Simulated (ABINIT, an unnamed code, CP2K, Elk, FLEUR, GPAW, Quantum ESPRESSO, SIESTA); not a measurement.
One structure in several programs: I (P1, 4 atoms in the cell)

Self-consistent single point, at a second geometry (atoms moved at random). First geometry:

```
I
1.0
    2.40290    -3.64700     0.00000
    2.40290     3.64700     0.00000
    0.00000     0.00000     9.82231
I
4
Direct
  0.84600   0.84600   0.88300
  0.65400   0.65400   0.38300
  0.34600   0.34600   0.61700
  0.15400   0.15400   0.11700
```

Second geometry:
```
I
1.0
    2.40290    -3.64700     0.00000
    2.40290     3.64700     0.00000
    0.00000     0.00000     9.82231
I
4
Direct
  0.85821   0.83917   0.87904
  0.65371   0.66195   0.38195
  0.34543   0.35144   0.61969
  0.14265   0.14744   0.11933
```

Shared settings, as the unnamed code writes them: kpoints.mp_grid.grid = 4 4 2; scf.occupations.method = fermi_dirac; scf.occupations.width = 0.01 eV. Potentials and cutoffs stand in the table.

| code | model | ΔF from the first geometry (meV/atom) | pressure (GPa) | largest force (eV/Å) | gap on the mesh (eV) | cutoff |
|---|---|---|---|---|---|---|
| CP2K | PBE, GPW, DZVP-MOLOPT-PBE-GTH basis, GTH-PBE potentials (POTENTIAL_UZH) | -13.1 | 1.81 | 0.784 | 1.005 | grid 400 Ry |
| SIESTA | GGA PBE, numerical atomic orbitals DZP, PseudoDojo PBE standard norm-conserving potentials (rewritten from UPF to PSML) | -13.6 | -1.21 | 0.781 | 0.971 | grid 300 Ry |
| Elk | PBE, all-electron FP-LAPW, Elk's shipped species files, APW+lo basis with extra local orbitals | -4.8 | – | 0.179 | 1.043 | rgkmax 8 |
| Quantum ESPRESSO | PBE, GBRV 1.5 ultrasoft (PBE) pseudopotentials | -4.9 | 0.55 | 0.240 | 1.040 | 40 Ry |
| unnamed code | PBE, PAW files | -4.7 | 0.52 | 0.228 | 1.040 | 420 eV |
| ABINIT | PBE, norm-conserving pseudopotentials (PseudoDojo nc-sr-05 PBE standard) | -4.2 | 0.41 | 0.194 | 1.019 | 35 Ha |
| GPAW | PBE, GPAW PAW datasets PBE (gpaw-data 1.0.1) | -6.2 | 0.71 | 0.326 | 1.032 | 550 eV |
| FLEUR | PBE, all-electron FLAPW (FLEUR), scalar-relativistic valence | -4.9 | – | – | 1.039 | Kmax 4.2 1/bohr |

Size of the force on each atom (eV/Å): Sizes of forces hide their directions.

```tsv
code	I1	I2	I3	I4
CP2K	0.768	0.687	0.656	0.784
SIESTA	0.767	0.701	0.671	0.781
Elk	0.172	0.146	0.130	0.179
Quantum ESPRESSO	0.233	0.189	0.166	0.240
unnamed code	0.222	0.179	0.157	0.228
ABINIT	0.189	0.151	0.132	0.194
GPAW	0.318	0.267	0.240	0.326
```

A dash marks a value that a program does not give, or that is left out as unsure.

Gaps are read on the mesh.

On the unnamed code's run: spin-orbit coupling is off.

The spread over the programs that give each value: ΔF from the first geometry within 9.4 meV/atom; pressure within 3.02 GPa; largest force within 0.605 eV/Å; gap on the mesh within 0.072 eV.

CP2K and SIESTA use small atom-centred bases, whose incompleteness enters pressures, forces and empty levels differently from a plane-wave cutoff. Elk and FLEUR treat all electrons, but the usual bases taken here (sphere radii, linearisation, local orbitals, empty states) were not tested for convergence, so the values are no reference for the others. The unnamed code's pressure is given at a fixed set of plane waves, as the other plane-wave codes print theirs. In the pressure, CP2K (by 1.27) and SIESTA (by 1.74) lie more than 1 GPa from the median of the plane-wave programs. In the force vectors, CP2K (by 0.552), SIESTA (by 0.549) and GPAW (by 0.094) lie more than 0.08 eV/Å from the median of the plane-wave programs.

The starting cell has typed, rounded lattice constants, without a prior relaxation at this level. Its lattice was rescaled by a random factor within 2.5 % of one. For this run, on top of that: atoms moved at random.

Keys are those of the unnamed code.
